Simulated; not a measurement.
System: Ca(OH)2 (P-3m1, No. 164). Method: r²SCAN+rVV10 (PAW).

Numerical settings: plane-wave cutoff 560 eV, 12×12×8 k mesh (along the axes of the cell as run), Fermi–Dirac smearing 0.01 eV, scalar-relativistic PAW data made under PBE.

Shape and atoms are relaxed at each volume.

The direct gap at Γ against volume; x = 100 ln(V/10.498 Å³). One gap is withheld.

```tsv
V (Å³/atom)	x	gap (eV)
10.078	-4.08	?
10.288	-2.02	5.001
10.498	0.00	4.915
10.708	1.98	4.833
10.918	3.92	4.754
```

Problem. Fit a straight line to the rows shown, give the volume deformation potential and predict the withheld gap.

Solution. Means of the 4 rows: x̄ = 0.970, ȳ = 4.8758 eV. Σ(x − x̄)(y − ȳ) = -0.8149 and Σ(x − x̄)² = 19.604, so the slope is -0.0416 eV per unit of x, and dE_g/d ln V = -4.2 eV. At x = -4.08: 4.8758 + (-0.0416) × (-4.08 − (0.970)) = 5.086 eV. The run gives 5.091 eV, 0.005 eV above the line.

Note: the relaxation could not lower the start's symmetry, so the cell can be a saddle point above a distorted one; the bulk modulus comes from volumes at which shape and atoms were relaxed.
